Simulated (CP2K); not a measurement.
CP2K run on KCl (Fm-3m, 2 atoms in the cell): self-consistent single point.

Method of the run: PBEsol, GPW, DZVP-MOLOPT-SR-GTH basis, GTH-PBE potentials (GTH_POTENTIALS) run with CP2K 2026.2.

The change in words: lattice scaled by 0.98. Reference geometry:
```yaml
crystal:
  lattice:
    - [4.44327, 0.00000, 0.00000]
    - [2.22164, 3.84799, 0.00000]
    - [2.22164, 1.28266, 3.62792]
  atoms:
    - { symbol: K, position: [0.00000, 0.00000, 0.00000] }
    - { symbol: Cl, position: [0.50000, 0.50000, 0.50000] }
```

Reference input (self-consistent single point, DFT PBEsol, GPW, DZVP-MOLOPT-SR-GTH basis, GTH-PBE potentials (GTH_POTENTIALS)): CUTOFF = 500 Ry; REL_CUTOFF = 50 Ry; SMEAR/METHOD = FERMI_DIRAC; ELECTRONIC_TEMPERATURE = 116.05 K; KPOINTS/SCHEME = MONKHORST-PACK 5 5 5; XC_FUNCTIONAL = PBE:PBESOL; K/BASIS_SET = DZVP-MOLOPT-SR-GTH-q9; K/POTENTIAL = GTH-PBE-q9; Cl/BASIS_SET = DZVP-MOLOPT-SR-GTH-q7; Cl/POTENTIAL = GTH-PBE-q7; METHOD = GPW; EPS_DEFAULT = 1e-11. This run's input differs from it in these lines:

```diff
@@ -66,4 +66,4 @@
     &CELL
-      ABC 4.44327500 4.44327523 4.44327537
-      ALPHA_BETA_GAMMA 59.99999725 59.99999534 59.99999425
+      ABC 4.35441000 4.35441028 4.35441013
+      ALPHA_BETA_GAMMA 60.00000029 60.00000100 60.00000212
       PERIODIC XYZ
@@ -72,3 +72,3 @@
       K        0.00000000     0.00000000     0.00000000
-      Cl       4.44327550     2.56532600     1.81395950
+      Cl       4.35441000     2.51402000     1.77768050
     &END COORD
```

Log, with long lists cut:

```
 SCF WAVEFUNCTION OPTIMIZATION

  Step     Update method      Time    Convergence         Total energy    Change
     1 NoMix/Diag. 0.40E+00      -     0.93463633       -43.2695953443 -4.33E+01
     2 Broy./Diag. 0.40E+00      -     0.02453607       -42.8838616874  3.86E-01
     3 Broy./Diag. 0.40E+00      -     0.06754614       -43.0966316480 -2.13E-01
     4 Broy./Diag. 0.40E+00      -     0.00937053       -43.2762658066 -1.80E-01
     5 Broy./Diag. 0.40E+00      -     0.00390079       -43.2619747701  1.43E-02
     6 Broy./Diag. 0.40E+00      -     0.00156933       -43.2613146062  6.60E-04
   [... 6 lines left out ...]
    13 Broy./Diag. 0.40E+00      -     0.00000131       -43.2571985255  4.05E-06
    14 Broy./Diag. 0.40E+00      -     0.00000014       -43.2571977458  7.80E-07
    15 Broy./Diag. 0.40E+00      -     0.00000014       -43.2571980933 -3.47E-07
    16 Broy./Diag. 0.40E+00      -     0.00000001       -43.2571981313 -3.81E-08
  *** SCF run converged in    16 steps ***

  Overlap energy of the core charge distribution:               0.00000000000000
  Self energy of the core charge distribution:                -90.83796313157626
  Core Hamiltonian energy:                                     21.27432966339257
  Hartree energy:                                              33.51084047878010
  Exchange-correlation energy:                                 -7.20440514190945
  Electronic entropic energy:                                  -0.00000000000000
  Fermi energy:                                                 0.16813625254988

  Total energy:                                               -43.25719813131304
  Total energy (extrapolated to T->0):                        -43.25719813131304

   [... lines left out ...]

 STRESS| Analytical stress tensor [bar]
 STRESS|                        x                   y                   z
 STRESS|      x        1.15266048505E+04  -3.88489701028E-02  -2.73796155682E-02
 STRESS|      y       -3.88489701028E-02   1.15266314914E+04  -2.01407180205E-02
 STRESS|      z       -2.73796155682E-02  -2.01407180205E-02   1.15266409395E+04
 STRESS| 1/3 Trace                                             1.15266257605E+04
```

The run converged in 16 iterations. Against the reference run the free energy goes up by 5.6 meV/atom, the pressure goes from -0.10 to 1.15 GPa and the gap on the mesh goes from 5.019 to 5.237 eV.

The starting cell comes from a database of computed structures (which also holds hypothetical and non-ambient phases and stackings), without a prior relaxation at this level. For this run, on top of that: lattice scaled by 0.98. Values carry the incompleteness of an atom-centred basis. The potentials were made for another functional than the one used.
